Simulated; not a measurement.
## Carrier properties of TiPbO₃ (Pm-3m)

Here is the system:

```yaml
crystal:
  lattice:
    - [3.91933, 0.00000, 0.00000]
    - [0.00000, 3.91933, 0.00000]
    - [0.00000, 0.00000, 3.91933]
  atoms:
    - { symbol: Ti, position: [0.50000, 0.50000, 0.50000] }
    - { symbol: Pb, position: [0.00000, 0.00000, 0.00000] }
    - { symbol: O, position: [0.50000, 0.00000, 0.50000] }
    - { symbol: O, position: [0.00000, 0.50000, 0.50000] }
    - { symbol: O, position: [0.50000, 0.50000, 0.00000] }
```

Level of theory: PBEsol with spin-orbit coupling, rigid bands (plane waves, PAW). Condition of this run: spin-orbit coupling switched on. Cell: cell and atoms relaxed with PBEsol.

The band gap is 1.53 eV, the electron conductivity mass (300 K, dilute) is 0.71 mₑ and the hole conductivity mass (300 K, dilute) comes out as 0.44 mₑ. The effective density of states N_c (300 K) comes out as 2.3e20 cm⁻³ and the effective density of states N_v (300 K) comes out as 2.7e19 cm⁻³. The density-of-states mass, electrons comes out as 4.4 mₑ, the density-of-states mass, holes is 1.06 mₑ and the Seebeck coefficient, n-type 1e19 cm⁻³, 300 K comes out as -480 μV/K. The best n-type power factor at 300 K for τ = 10 fs (best axis; densities from 1e16 to 1e21 cm⁻³ tried, whether or not they can be reached) is 42 μW/(cm·K²) at 3e20 cm⁻³, the Seebeck coefficient, p-type 1e19 cm⁻³, 300 K is 300 μV/K and the best p-type power factor at 300 K for τ = 10 fs (best axis; densities from 1e16 to 1e21 cm⁻³ tried, whether or not they can be reached) comes out as 9.6 μW/(cm·K²) at 1e20 cm⁻³.

Rigid bands; masses and Seebeck coefficients take one relaxation time τ for all states and one kind of carrier; polarons and phonon drag are left out.

TiPbO3 (Pm-3m) is not the form stable at room temperature and pressure; it is a metastable, high-pressure, high- or low-temperature or hypothetical form.
